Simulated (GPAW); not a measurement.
## A self-consistent single point of SiSe2 (Ibam, 6 atoms in the cell) with GPAW

Computed with PBE, GPAW PAW datasets PBE (gpaw-data 1.0.1) (plane waves; GPAW).

This input was run:

```python
from ase import Atoms
from ase.units import GPa
from gpaw import GPAW, PW, FermiDirac

atoms = Atoms(['Si', 'Si', 'Se', 'Se', 'Se', 'Se'],
              cell=[[-3.366032, 4.763008, 2.959652],
                    [3.366032, -4.763008, 2.959652],
                    [3.366032, 4.763008, -2.959652]],
              scaled_positions=[[0.750000, 0.750000, 0.000000],
                                [0.250000, 0.250000, 0.000000],
                                [0.373640, 0.689270, 0.062910],
                                [0.626360, 0.310730, 0.937090],
                                [0.126360, 0.189270, 0.315630],
                                [0.873640, 0.810730, 0.684370]],
              pbc=True)

calc = GPAW(mode=PW(550),
            xc='PBE',
            kpts=(3, 3, 3),
            occupations=FermiDirac(0.0),
            nbands=-4,
            convergence={'bands': -2},
            symmetry={'symmorphic': False, 'tolerance': 0.0005},
            maxiter=150,
            txt='-')

atoms.calc = calc

energy = atoms.get_potential_energy()
print('Energy (eV):', round(energy, 6))
forces = atoms.get_forces()
print('Forces (eV/Ang):')
print(forces.round(5))
stress = atoms.get_stress()
print('Stress (GPa, Voigt):', (stress / GPa).round(4))
```

The program printed (abridged):

```
Input parameters:
  convergence: {bands: -2}
  kpts: [3 3 3]
  maxiter: 150
  mode: {ecut: 550.0,
         name: pw}
  nbands: -4
  occupations: {fixmagmom: False,
                name: fermi-dirac,
                width: 0.0}
  symmetry: {symmorphic: False,
             tolerance: 0.0005}
  xc: PBE

species:
  Si:
    name: Silicon
    Z: 14.0
    valence: 4
    core: 10
    charge: 0.0
    file: Si.PBE.gz

    # Using partial waves for Si as LCAO basis

  Se:
    name: Selenium
    Z: 34.0
    valence: 6
    core: 28
    charge: 0.0
    file: Se.PBE.gz

    # Using partial waves for Se as LCAO basis

Reference energy: -280186.817023  # eV

Spin-paired calculation

Convergence criteria:
 Maximum [total energy] change in last 3 cyles: 0.0005 eV / valence electron
 Maximum integral of absolute [dens]ity change: 0.0001 electrons / valence electron
 Maximum integral of absolute [eigenst]ate change: 4e-08 eV^2 / valence electron
 Maximum number of scf [iter]ations: 150

Symmetries present (total): 8
Symmetries with fractional translations: 4
27 k-points: 3 x 3 x 3 Monkhorst-Pack grid
8 k-points in the irreducible part of the Brillouin zone
       k-points in crystal coordinates                weights
   0:     0.00000000    0.00000000    0.00000000          1/27
   1:     0.33333333   -0.33333333   -0.33333333          2/27
   2:     0.33333333   -0.33333333    0.00000000          4/27
   [... 5 lines left out ...]

Wave functions: Plane wave expansion
  Cutoff energy: 550.000 eV
  Number of coefficients (min, max): 5537, 5585
  Pulay-stress correction: 0.000000 eV/Ang^3 (de/decut=0.000000)

Occupation numbers: # Zero width

Eigensolver

Densities:
  Coarse grid: 36*36*36 grid
  Fine grid: 72*72*72 grid
  Total Charge: 0.000000

Density mixing:
  Method: separate
  Backend: pulay
  Linear mixing parameter: 0.05
  old densities: 5
  Damping of long wavelength oscillations: 50

Hamiltonian:
  XC and Coulomb potentials evaluated on a 72*72*72 grid
  External potential:
    NoExternalPotential

XC parameters: PBE with 2 nearest neighbor stencil

Number of atoms: 6
Number of atomic orbitals: 24
Number of bands in calculation: 20
Number of valence electrons: 32
Bands to converge: 18

Density initialized from atomic densities
  20 bands from LCAO basis set

Atomic positions and initial magnetic moments

Positions:
   0 Si     0.000000    0.000000    4.439478    ( 0.0000,  0.0000,  0.0000)
   1 Si     0.000000    0.000000    1.479826    ( 0.0000,  0.0000,  0.0000)
   2 Se     1.274178   -1.203707    2.959652    ( 0.0000,  0.0000,  0.0000)
   3 Se     2.091854    5.966715    0.000000    ( 0.0000,  0.0000,  0.0000)
   4 Se     1.274178    1.203707   -0.000000    ( 0.0000,  0.0000,  0.0000)
   5 Se     2.091854    3.559301    2.959652    ( 0.0000,  0.0000,  0.0000)

Unit cell:
           periodic     x           y           z      points  spacing
  1. axis:    yes   -3.366032    4.763008    2.959652    36     0.1397
  2. axis:    yes    3.366032   -4.763008    2.959652    36     0.1235
  3. axis:    yes    3.366032    4.763008   -2.959652    36     0.1527

  Lengths:   6.540333   6.540333   6.540333
  Angles:  118.050860  86.519962 126.188638

Effective grid spacing dv^(1/3) = 0.1596

     iter     time        total  log10-change:
                         energy   eigst   dens
iter:   1 --:--:--   -27.639532   +0.07
iter:   2 --:--:--   -27.663626   -1.28  -0.97
iter:   3 --:--:--   -27.450939   -1.71  -0.99
iter:   4 --:--:--   -27.438412   -1.85  -1.20
iter:   5 --:--:--   -27.421116   -2.44  -1.62
iter:   6 --:--:--   -27.420970   -3.20  -2.13
iter:   7 --:--:--   -27.419673c  -2.82  -2.17
iter:   8 --:--:--   -27.415732c  -3.35  -2.23
iter:   9 --:--:--   -27.416068c  -4.33  -2.55
iter:  10 --:--:--   -27.415021c  -4.00  -2.51
iter:  11 --:--:--   -27.414942c  -5.13  -3.12
iter:  12 --:--:--   -27.414943c  -5.81  -3.76
iter:  13 --:--:--   -27.414943c  -6.07  -3.77
iter:  14 --:--:--   -27.414944c  -6.39  -3.82
iter:  15 --:--:--   -27.414943c  -6.57  -3.90
iter:  16 --:--:--   -27.414944c  -7.19  -3.95
iter:  17 --:--:--   -27.414943c  -7.08  -4.00
iter:  18 --:--:--   -27.414943c  -7.41c -4.46c

Converged after 18 iterations.

Dipole moment: (-0.000000, -0.000000, 0.000000) |e|*Ang

Energy contributions relative to reference atoms: (reference = -280186.817023)

Kinetic:        +44.629528
Potential:      -42.624364
External:        +0.000000
XC:             -29.304167
Entropy (-ST):   +0.000000
Local:           -0.115940
SIC:             +0.000000
--------------------------
Free energy:    -27.414943
Extrapolated:   -27.414943

Showing only first 2 kpts
 Kpt  Band  Eigenvalues  Occupancy
  0    14      1.34366    2.00000
  0    15      1.48424    2.00000
  0    16      4.77535    0.00000
  0    17      5.14717    0.00000

  1    14      0.83169    2.00000
  1    15      1.88075    2.00000
  1    16      4.25451    0.00000
  1    17      5.29413    0.00000

Fermi level: 2.99254

Gap: 2.224 eV
Transition (v -> c):
  (s=0, k=1, n=15, [0.33, -0.33, -0.33]) -> (s=0, k=6, n=16, [0.33, 0.33, -0.33])
Direct/indirect transitions are different
Direct gap: 2.368 eV
Transition at: (s=0, k=3, n=15, [0.33, -0.33, 0.33])
Energy (eV): -27.414943

Forces in eV/Ang:
  0 Si    0.00000    0.00000   -0.00000
  1 Si    0.00000    0.00000   -0.00000
  2 Se    0.15864   -0.12828    0.00000
  3 Se   -0.15864    0.12828    0.00000
  4 Se    0.15864    0.12828    0.00000
  5 Se   -0.15864   -0.12828    0.00000

Stress tensor:
    -0.005993     0.000000     0.000000
     0.000000    -0.006759     0.000000
     0.000000     0.000000    -0.006649
Stress (GPa, Voigt): [-0.9601 -1.0829 -1.0653  0.      0.      0.    ]
```

The run converged in 18 iterations. GPAW prints stress with tension positive.

The starting cell comes from a database of computed structures (which also holds hypothetical and non-ambient phases and stackings), without a prior relaxation at this level. Its lattice was rescaled by a random factor within 2.5 % of one. Another mesh or the band path of this cell gives a smaller gap, so this value is not converged in the mesh.

Cost on one core of a shared machine: roughly 40 s.
